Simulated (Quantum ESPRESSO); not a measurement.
**Variants of one calculation on the (101) slab of CuAu (cut from a parent of space group no. 123; 10 atoms in the cell)**

```
AuCu
1.0
    2.80794     0.00000     0.00000
    0.00000     4.50894     0.00000
    0.00000     0.00000    24.92180
Cu Au
5 5
Direct
  0.50000   0.40706   0.32100
  0.50000   0.01925   0.41050
  0.50000   0.63143   0.50000
  0.50000   0.24361   0.58950
  0.50000   0.85579   0.67900
  0.00000   0.90706   0.32100
  0.00000   0.51925   0.41050
  0.00000   0.13143   0.50000
  0.00000   0.74361   0.58950
  0.00000   0.35579   0.67900
```

Base run A: Quantum ESPRESSO with revPBE, PSlibrary PAW (PBE) pseudopotentials, self-consistent single point.

Its settings: ecutwfc = 50 Ry; ecutrho = 450 Ry; occupations = smearing; smearing = fd; degauss = 0.0073499 Ry; input_dft = revpbe; mixing_mode = local-TF; potentials = {Cu: Cu.pbe-dn-kjpaw_psl.1.0.0.UPF, Au: Au.pbe-n-kjpaw_psl.1.0.0.UPF}; K_POINTS = automatic 7 4 1 0 0 0; tefield = true; dipfield = true; edir = 3; emaxpos = 0.97; eopreg = 0.05; eamp = 0; conv_thr = 1e-11 Ry; mixing_beta = 0.4.

The starting cell comes from a database of computed structures (which also holds hypothetical and non-ambient phases and stackings), without a prior relaxation at this level. The slab is cut from that crystal, and its faces are unrelaxed. Its lattice was rescaled in the plane by a random factor within 2.5 % of one. Spin polarisation is off. Without a gap this mesh is coarse (it stands for a supercell whose shortest in-plane vector is 18 Å).

ΔF is the free energy per atom less that of run A. A dash stands where there is no value to compare (another energy zero or no entropy term, no result, no spin, no clean gap, or a mesh too coarse for one). Total energies depend on the potentials, the functional and any Hubbard or dispersion term, so they are compared only between runs that share all of them.

Run A gave: largest force (eV/Å) 0.754; k-points 15.

Runs:
- B: K_POINTS: automatic 7 4 1 0 0 0 → automatic 7 4 1 1 0 0
- C: smearing: fd → mp; degauss: 0.0073499 Ry → 0.0036749 Ry
- D: vacuum of 18 angstrom (first run: 16 Å); tefield: true → default; dipfield: true → default; edir: 3 → default; emaxpos: 0.97 → default; eopreg: 0.05 → default; eamp: 0 → default; and 1 further keys
- E: vdw_corr: default → grimme-d3; dftd3_version: default → 4; dftd3_threebody: default → true [revPBE-D3(BJ) with three-body term]
- F: ecutrho: 450 Ry → 400 Ry
- G: vacuum of 18 angstrom (first run: 16 Å)
- H: startingwfc: default → random
- I: use_all_frac: default → true
- J: conv_thr: 1e-11 Ry → 1e-07 Ry

Task: What does run E change against A?

Result: The largest force goes from 0.754 to 0.455 eV/Å.

Task: What does run C change against A?

Result: The free energy goes up by 4.3 meV/atom and the largest force hardly changes (0.754 to 0.748 eV/Å).

| run | ΔF (meV/atom) | largest force (eV/Å) | k-points |
|---|---|---|---|
| A | 0.00 | 0.754 | 15 |
| B | 15.6 | 0.757 | 15 |
| C | 4.3 | 0.748 | 15 |
| D | 0.02 | 0.754 | 12 |
| E | – | 0.455 | 15 |
| F | -0.18 | 0.754 | 15 |
| G | 0.02 | 0.754 | 15 |
| H | 0.00 | 0.754 | 15 |
| I | 0.00 | 0.754 | 15 |
| J | 0.00 | 0.756 | 15 |
